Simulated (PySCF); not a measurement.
PySCF 2.14.0, TPSSH/def2-svpd, df: Si(Cl)(Vi)(OH)(NH2) (C=C[Si](N)(O)Cl), 12 atoms. The geometry is a generated start, not checked to be a minimum at this level.

| Item | Value |
|---|---|
| task | energy |
| method | tpssh |
| basis | def2-svpd |
| two-electron scheme | density fitting |
| mol.max_memory | 3000 MB |
| mf.max_cycle | 100 |
| mf.diis_space | 8 (default) |
| mf.conv_tol | 1e-09 (default) |
| mf.grids.level | 3 (default) |
| basis functions | 182 |
| grid points | 153128 |

```xyz
12

C      1.3664    -0.9427    -1.2324
C      1.0334    -0.6824     0.0218
Si    -0.6015     0.0914     0.5444
N     -0.3507     1.7536     0.8982
O     -1.7483    -0.0859    -0.6019
Cl    -1.2442    -0.7737     2.2640
H      0.6970    -0.7240    -2.0493
H      2.3131    -1.3813    -1.5073
H      1.7440    -0.9196     0.8031
H     -0.9838     2.2243     1.5235
H     -0.0813     2.3692     0.1476
H     -2.1442    -0.9289    -0.8119
```

With the defaults (mf.DIIS = CDIIS, mf.diis = true, mf.init_guess = minao, mf.level_shift = 0, mf.damp = 0, mf.diis_start_cycle = 1) it converges in 13 Fock builds. One run each on 2 threads, 1 BLAS thread, with these changes:
- mf.diis = false, mf.damp = 0.7, mf.diis_start_cycle = 999
- mf.DIIS = ADIIS
- mf.diis = false
- mf.damp = 0.3, mf.diis_start_cycle = 4
- mf.init_guess = mod_huckel
- mf.DIIS = EDIIS
- mf.level_shift = 0.3 Hartree
- mf.init_guess = 1e
- mf.level_shift = 0.1 Hartree

Task: Name the settings that don't reach the solution of the defaults.

Result: No convergence: mf.DIIS = EDIIS; mf.diis = false (the run ends without SCF convergence in 100 cycles). The rest reach the solution of the defaults.

| setting | Fock builds | end |
|---|---|---|
| the defaults | 13 | same solution |
| mf.level_shift = 0.1 Hartree | 13 | same solution |
| mf.level_shift = 0.3 Hartree | 15 | same solution |
| mf.damp = 0.3, mf.diis_start_cycle = 4 | 15 | same solution |
| mf.init_guess = mod_huckel | 16 | same solution |
| mf.DIIS = ADIIS | 20 | same solution |
| mf.init_guess = 1e | 27 | same solution |
| mf.diis = false, mf.damp = 0.7, mf.diis_start_cycle = 999 | 27 | same solution |
| mf.DIIS = EDIIS | 101 | no convergence |
| mf.diis = false | 101 | no convergence |
